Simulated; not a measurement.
Consider the following hypothetical AlB2-type cell of CoSi2 (the real compound has the fluorite structure), stretched by 2.5% in the plane, with its height relaxed.

```
CELL_PARAMETERS angstrom
      4.22215     0.00000     0.00000
      2.11107     3.65649     0.00000
      0.00000     0.00000     2.44961
ATOMIC_POSITIONS crystal
  Co 0.00000 0.00000 0.00000
  Si 0.33333 0.33333 0.50000
  Si 0.66667 0.66667 0.50000
```

No spin polarisation.

Computed with PBEsol (PAW, spin-orbit coupling left out). Γ-centred 16×16×23 mesh, Fermi–Dirac width 0.1 eV.

Problem. Predict the band gap and pressure.

Solution. 
```json
{
  "band_gap": "zero",
  "pressure": "-4.8 GPa"
}
```

Each relaxation kept the symmetry of its starting cell; stability was not tested. No spin polarisation for CoSi2.
